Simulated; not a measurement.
Starting geometry of a relaxation of a model of amorphous silicon oxynitride (Si$_{24}$O$_{36}$N$_{8}$), as a machine-learned potential (CHGNet) left it. It is a model cell: composition and starting density were chosen by hand, and all elements were melted together.

```
CELL_PARAMETERS angstrom
      9.86066     0.00000     0.00000
      0.00000     9.86066     0.00000
      0.00000     0.00000     9.86066
ATOMIC_POSITIONS crystal
  Si 0.92176 0.39868 0.18152
  Si 0.91621 0.93000 0.97386
  Si 0.88798 0.83286 0.64027
  Si 0.35620 0.48652 0.06928
  Si 0.47031 0.22263 0.17209
  Si 0.71957 0.51722 0.82724
  Si 0.65667 0.98134 0.16442
  Si 0.33370 0.12767 0.45549
  Si 0.85804 0.13385 0.36930
  Si 0.65482 0.72949 0.48296
  Si 0.47436 0.96855 0.97944
  Si 0.08995 0.91247 0.41472
  Si 0.96127 0.70622 0.88910
  Si 0.52189 0.08495 0.71471
  Si 0.01218 0.21980 0.92220
  Si 0.63949 0.44355 0.10047
  Si 0.85918 0.52751 0.56303
  Si 0.79766 0.25260 0.67753
  Si 0.31639 0.19880 0.92846
  Si 0.15150 0.60415 0.28839
  Si 0.25005 0.59160 0.79372
  Si 0.62363 0.97258 0.45613
  Si 0.50619 0.75666 0.74968
  Si 0.17349 0.41968 0.53184
  O  0.02749 0.88679 0.56596
  O  0.91916 0.22495 0.78697
  O  0.61142 0.64679 0.81883
  O  0.91333 0.66602 0.64322
  O  0.23180 0.99783 0.43677
  O  0.32296 0.03871 0.98726
  O  0.59839 0.31858 0.20398
  O  0.22506 0.52243 0.41242
  O  0.83808 0.18725 0.52703
  O  0.16865 0.24223 0.87356
  O  0.85305 0.58315 0.90142
  O  0.23790 0.48598 0.66856
  O  0.00786 0.06583 0.98288
  O  0.39727 0.16003 0.30388
  O  0.32044 0.50377 0.91195
  O  0.52205 0.72638 0.58887
  O  0.11926 0.76567 0.33236
  O  0.97722 0.33322 0.03776
  O  0.66941 0.15914 0.72801
  O  0.53827 0.87149 0.10054
  O  0.78277 0.96569 0.06333
  O  0.57612 0.83441 0.36813
  O  0.24710 0.26453 0.51042
  O  0.10489 0.64656 0.84148
  O  0.89357 0.26675 0.27852
  O  0.65577 0.40740 0.93734
  O  0.41718 0.18909 0.79506
  O  0.01998 0.51299 0.24654
  O  0.98501 0.78995 0.03563
  O  0.00436 0.43417 0.53804
  O  0.78523 0.48845 0.15664
  O  0.50713 0.54246 0.11050
  O  0.25389 0.57969 0.15907
  O  0.34604 0.72529 0.77624
  O  0.97836 0.01902 0.34523
  O  0.55713 0.10446 0.07506
  N  0.48512 0.06497 0.54172
  N  0.89624 0.85795 0.81420
  N  0.76821 0.42695 0.68321
  N  0.74053 0.87892 0.55511
  N  0.70250 0.05715 0.31950
  N  0.74980 0.59485 0.45196
  N  0.51995 0.93030 0.81230
  N  0.36037 0.30374 0.06613
```

These are PBE, scalar-relativistic without spin-orbit coupling (plane waves to 420 eV, PAW) values and carry that method's errors. Sampling: the zone centre alone; Fermi-Dirac width 0.02 eV; no spin polarisation. The cell may change its volume and shape.

Cut-offs for bonds: Si-Si 2.60 Å, Si-O 1.94 Å, Si-N 2.04 Å, O-O 1.58 Å, O-N 1.64 Å, N-N 1.70 Å. Two cations that share two anions don't count as bonded, nor two that share one unless they lie closer than Si-Si 2.38 Å.

Question: What does the relaxation do?

Answer: The energy falls by 36 meV/atom in 13 steps, and the largest force component goes from 0.69 to 0.009 eV/Å. Self-consistency was reached. The volume changes by -4.0 %, to 920.1 Å³ (the energy change holds a step of up to some meV/atom where a fresh plane-wave basis is taken at the new cell). Stress components of up to 0.0 GPa stay. Mean coordination at one set of cut-offs (metal atoms count anions alone where O, N, F or Cl are present): Si 4.00 to 4.00, O 2.03 to 2.03, N 2.88 to 2.88. A later run seeded with moments lost them.

Question: How do the atoms move (Å, apart from the cell's own change and a common shift)?

Answer: 
| atom | dx | dy | dz |
|---|---|---|---|
| O45 | 0.17 | 0.42 | -0.04 |
| O57 | -0.30 | 0.10 | -0.22 |
| O32 | -0.02 | -0.25 | -0.27 |
| O36 | 0.18 | 0.17 | -0.26 |
| O55 | -0.24 | 0.18 | 0.16 |
| N66 | 0.09 | -0.30 | 0.02 |
| O44 | 0.28 | 0.02 | -0.13 |
| O56 | -0.22 | 0.19 | 0.03 |
| O26 | -0.03 | -0.29 | 0.05 |
| O37 | 0.27 | 0.03 | 0.09 |
| O31 | -0.20 | 0.17 | 0.12 |
| O42 | -0.26 | 0.05 | 0.00 |
| O46 | 0.14 | -0.22 | -0.02 |
| Si1 | -0.23 | 0.08 | 0.08 |
| Si16 | -0.17 | 0.12 | 0.11 |
| O39 | 0.16 | -0.03 | -0.17 |
| Si2 | 0.17 | 0.13 | 0.03 |
| Si7 | 0.12 | 0.12 | -0.11 |
| Si10 | 0.08 | -0.18 | 0.02 |
| Si4 | -0.10 | 0.10 | -0.12 |
| O52 | -0.17 | 0.02 | 0.05 |
| N63 | 0.12 | -0.04 | 0.13 |
| O49 | -0.17 | 0.04 | 0.00 |
| Si8 | 0.08 | -0.14 | -0.05 |
| Si20 | -0.13 | -0.08 | -0.07 |
| O48 | 0.00 | -0.17 | 0.01 |
| O54 | 0.10 | -0.13 | 0.00 |
| Si6 | 0.01 | 0.00 | 0.16 |
| Si5 | -0.11 | 0.11 | 0.05 |
| O40 | 0.05 | -0.15 | -0.02 |
| Si17 | 0.06 | -0.12 | 0.09 |
| Si22 | 0.09 | -0.12 | -0.07 |
| O35 | -0.05 | 0.09 | 0.12 |
| N68 | -0.11 | 0.09 | 0.03 |
| O29 | 0.07 | -0.12 | -0.01 |
| Si24 | 0.07 | -0.02 | -0.12 |
| O38 | 0.02 | -0.12 | -0.06 |
| O34 | -0.08 | 0.11 | 0.00 |
| O41 | -0.07 | -0.07 | 0.09 |
| O25 | -0.03 | 0.12 | 0.05 |
| Si18 | -0.01 | -0.10 | 0.08 |
| O27 | -0.09 | -0.02 | 0.09 |
| O50 | 0.02 | 0.02 | 0.12 |
| Si11 | 0.11 | 0.03 | -0.03 |
| N62 | 0.08 | 0.08 | 0.04 |
| Si21 | 0.08 | 0.04 | -0.08 |
| O59 | 0.09 | 0.05 | -0.04 |
| O47 | 0.06 | -0.09 | 0.01 |
| O28 | 0.05 | -0.03 | 0.09 |
| O58 | -0.03 | 0.10 | 0.03 |
| O60 | 0.00 | 0.10 | -0.03 |
| N61 | 0.07 | -0.06 | -0.04 |
| N67 | 0.08 | 0.01 | -0.05 |
| N65 | 0.03 | -0.09 | -0.01 |
| N64 | 0.02 | -0.09 | 0.01 |
| Si19 | -0.08 | 0.05 | -0.01 |
| O51 | -0.07 | 0.04 | -0.02 |
| Si12 | 0.02 | 0.03 | 0.07 |
| O33 | -0.05 | -0.06 | 0.01 |
| Si3 | 0.04 | 0.05 | 0.04 |
| O30 | 0.06 | 0.03 | 0.01 |
| Si9 | -0.04 | 0.02 | -0.04 |
| Si23 | -0.02 | -0.03 | -0.04 |
| O43 | -0.03 | 0.01 | 0.03 |
| Si13 | -0.02 | -0.02 | -0.03 |
| O53 | 0.01 | 0.03 | 0.02 |
| Si14 | 0.03 | -0.01 | -0.02 |
| Si15 | -0.03 | 0.00 | 0.02 |
